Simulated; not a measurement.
The parent structure is MgB₂ (space group P6/mmm, No. 191).

```
CELL_PARAMETERS angstrom
      3.06318     0.00000     0.00000
     -1.53159     2.65279     0.00000
      0.00000     0.00000     3.49983
ATOMIC_POSITIONS crystal
  Mg 0.00000 0.00000 0.00000
  B  0.66667 0.33333 0.50000
  B  0.33333 0.66667 0.50000
```

The other end (x = 1) is MgBe$_{2}$ (space group P6/mmm, No. 191; a hypothetical phase, not in the database extracts checked): 12.52 Å³/atom, gap zero; this end may not be an ambient phase.

Method: PBEsol, PAW, 420 eV (no SOC).

Before the change:

| Item | Result |
|---|---|
| Shortest interatomic distance | 176.9 pm |

It is then changed as follows: a fraction x = 0.5 of the B sites is given to Be, ordered in a cell of 12 atoms (starting symmetry Cmm2) and fully relaxed.

Starting cell:

```yaml
crystal:
  lattice:
    - [-1.60952, 2.78776, -3.67790]
    - [-1.60952, 2.78776, 3.67790]
    - [4.82855, 2.78776, 0.00000]
  atoms:
    - { symbol: Mg, position: [0.00000, 0.00000, 0.00000] }
    - { symbol: Mg, position: [0.75000, 0.75000, 0.50000] }
    - { symbol: Mg, position: [0.50000, 0.50000, 0.00000] }
    - { symbol: Mg, position: [0.25000, 0.25000, 0.50000] }
    - { symbol: B, position: [0.75000, 0.25000, 0.33333] }
    - { symbol: Be, position: [0.50000, 0.00000, 0.83333] }
    - { symbol: Be, position: [0.25000, 0.75000, 0.33333] }
    - { symbol: Be, position: [0.00000, 0.50000, 0.83333] }
    - { symbol: B, position: [0.00000, 0.50000, 0.16667] }
    - { symbol: B, position: [0.75000, 0.25000, 0.66667] }
    - { symbol: B, position: [0.50000, 0.00000, 0.16667] }
    - { symbol: Be, position: [0.25000, 0.75000, 0.66667] }
```

Task: Estimate the effect on the shortest interatomic distance, mixing energy and deviation of the volume from the linear.

Result: The shortest interatomic distance drops by 2.6 pm, from 176.9 pm to 174.3 pm; the mixing energy is +0.16 eV/atom (to 0.01 eV only: unlike meshes or grids) (against an end that may be hypothetical); the deviation of the volume from the linear (Vegard-type) interpolation is +4.4 %.

Each cell is one ordered arrangement of few atoms, which overstates ordering effects compared with a random alloy. Whether these cells are dynamically stable was not tested. All final runs are without spin polarisation. MgBe2 changed shape or symmetry markedly on relaxing and may have left the parent's structure type.
